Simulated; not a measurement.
Troubleshooting the program: a failed run on CaIrO₃ (P1, 10 atoms in the cell). The aim is a self-consistent single point with DFT, r2SCAN, plane waves, default PAW files made with PBE.

Input as run:

Input:
```yaml
# CaIrO3
crystal:
  lattice:
    - [1.573300, -4.934500, 0.000000]
    - [1.573300, 4.934500, 0.000000]
    - [0.000000, 0.000000, 7.301900]
  atoms:
    - { symbol: Ca, position: [0.257064, 0.759154, 0.250480] }
    - { symbol: Ca, position: [0.747950, 0.240376, 0.752862] }
    - { symbol: Ir, position: [-0.004241, -0.005019, -0.001476] }
    - { symbol: Ir, position: [-0.001738, -0.000458, 0.500603] }
    - { symbol: O, position: [0.934739, 0.081776, 0.247366] }
    - { symbol: O, position: [0.089613, 0.941632, 0.750158] }
    - { symbol: O, position: [0.618921, 0.363972, 0.450848] }
    - { symbol: O, position: [0.359611, 0.619340, 0.948401] }
    - { symbol: O, position: [0.369771, 0.628977, 0.549989] }
    - { symbol: O, position: [0.628311, 0.370250, 0.050770] }
basis:
  ecutwfc: 500.0 eV
hamiltonian:
  xc: r2scan
  pseudopotentials: { kind: paw }
scf:
  occupations: { method: cold, width: 0.136 eV }
output:
  forces: true
  eigenvalues: true
  stress: true
```

Log, with long lists cut:

```
Error: YAML parse error: missing field `kpoints`
```

**Question.** From the messages shown, name the fault and mend the input.

**Answer.** The fault is no k-points given. The sampling of the Brillouin zone has to be given; no usable mesh follows from the cell alone here. To fix it, add the k-points. The program stopped before any SCF iteration.

An input that runs soundly differs in these lines (not the only fix; some lines may just follow from the change or write a value another way):
```diff
+kpoints:
+  mp_grid: { grid: [5, 5, 2], shift: [0.5, 0.5, 0.5] }
```

With that input, the run converged in 11 iterations: free energy E − TS (on the zero of these files) -30955.4571 eV; Fermi level (on the code's own zero) 12.52 eV; pressure -2.11 GPa; largest force (vector length) 0.555 eV/Å (DFT, r2SCAN, plane waves, default PAW files made with PBE).

On the sound input: the starting cell comes from a database of published, mostly measured structures (it also holds non-ambient and calculated ones), without a prior relaxation at this level. Its atoms were displaced at random from the sites of space group no. 63. Spin polarisation and spin–orbit coupling are off, so this is a gapless non-magnetic state, not the antiferromagnetic insulator that CaIrO₃ is at low temperature. The program's pressure includes its estimate of the finite-basis (Pulay) stress. Without a gap this mesh is coarse (it stands for a supercell whose shortest vector is 15 Å).
